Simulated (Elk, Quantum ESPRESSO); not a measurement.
# One structure in several programs: TbAl₂Si₂ (P-3m1, 5 atoms in the cell)

Self-consistent single point.

```
CELL_PARAMETERS angstrom
      4.17879     0.00000     0.00000
     -2.08940     3.61894     0.00000
      0.00000     0.00000     6.62184
ATOMIC_POSITIONS crystal
  Tb 0.00000 0.00000 0.00000
  Al 0.66667 0.33333 0.35713
  Al 0.33333 0.66667 0.64287
  Si 0.66667 0.33333 0.73790
  Si 0.33333 0.66667 0.26210
```
Moments meant for the start (each program seeds them in its own way; μB, in the order of the atoms Tb Al Al Si Si): 6.0 0.0 0.0 0.0 0.0.

All programs got the same cell, k-point mesh and kind of occupations, and the same starting moments (in Elk's words: spinpol = true; swidth = 0.00367493 Ha); potentials, basis and cutoffs are each program's usual ones.

| code | model | size of the net moment (μB/atom) | cutoff |
|---|---|---|---|
| Elk | PBEsol, all-electron FP-LAPW, Elk's shipped species files, default APW+lo basis | 1.14 | rgkmax 7 |
| Quantum ESPRESSO | PBEsol, SSSP 1.1.2 efficiency (PBE) pseudopotentials | 1.15 | 50 Ry |

The spread over the programs that give each value: size of the net moment within 0.01 μB/atom.

The starting cell comes from a database of computed structures (which also holds hypothetical and non-ambient phases and stackings), without a prior relaxation at this level. On Elk's run: Spin-orbit coupling is off. With one magnetic atom in the cell only a parallel order is possible. With U or open f shells several self-consistent states can exist. The f electrons are in the valence without U or exact exchange, which can misplace them near the Fermi level. Spin-orbit terms, which matter for f shells, are left out. Values depend on the basis (sphere radii, cutoffs, local orbitals), which need not be converged.

Problem. Why do the programs differ, and what cannot be compared?

Solution. Differences of this kind can come from the potentials, where these differ, and from what each basis and cutoff leave unconverged. The zero of total energies and Fermi levels follows the potentials and each program's conventions, so they are not compared here. Elk treats all electrons, but the usual bases taken here (sphere radii, linearisation, local orbitals, empty states) were not tested for convergence, so the values are no reference for the others. Site moments depend on each program's spheres or projections; the total moment of the cell does not.

Left out of this page: unnamed code (with a known weakness of the program); FLEUR (failed or unconverged).
